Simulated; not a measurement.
The reference is PbTe in the rock salt structure (space group Fm-3m, No. 225; a = 6.442 Å). Axes: x, y, z lie along the cube axes.

Computed with PBEsol, PAW, 420 eV (spin-orbit coupling left out).

Strains are applied to the cell and any free atomic positions relax; under biaxial strain the out-of-plane vector relaxes too.

One change was made to it. Results:

The band gap decreases by 0.14 eV (0.65 eV → 0.51 eV); the energy increases by 0.9 meV/atom; the smallest direct gap falls by 0.03 eV, from 0.65 eV to 0.62 eV.

**Question.** Which change produced these results?
(A) biaxial strain +0.83 %, plane normal [111], relaxed out of plane
(B) biaxial strain −0.83 %, plane normal [111], relaxed out of plane
(C) biaxial strain −2.50 %, plane normal [111], relaxed out of plane

**Answer.** B, biaxial strain −0.83 %, plane normal [111], relaxed out of plane. For comparison, the band gap in the other runs: biaxial strain +0.83 %, plane normal [111], relaxed out of plane gives 0.55 eV; biaxial strain −2.50 %, plane normal [111], relaxed out of plane gives 0.18 eV.

Spin-orbit coupling, left out here, strongly narrows the gap of PbTe, so all these gaps are larger than the same functional would give with it. Stability against distortions was not tested.
